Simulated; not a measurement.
## AlB₂ (space group P6/mmm, No. 191)

```
CELL_PARAMETERS angstrom
      3.00790     0.00000     0.00000
     -1.50395     2.60492     0.00000
      0.00000     0.00000     3.28978
ATOMIC_POSITIONS crystal
  Al 0.00000 0.00000 0.00000
  B  0.66667 0.33333 0.50000
  B  0.33333 0.66667 0.50000
```

All numbers come from PBE (PAW, no spin-orbit coupling). Settings: 18×18×14 k-points, 0.05 eV Fermi–Dirac smearing.

```json
{
 "volume_per_atom": "8.59 Å³",
 "density": "3.13 g/cm³",
 "band_gap": "zero",
 "total_energy": "-283.154 eV/atom (σ→0; compares only within this code and set-up)"
}
```

No phonon test of stability was made. All final runs are without spin polarisation. An odd electron count without spin: AlB2.
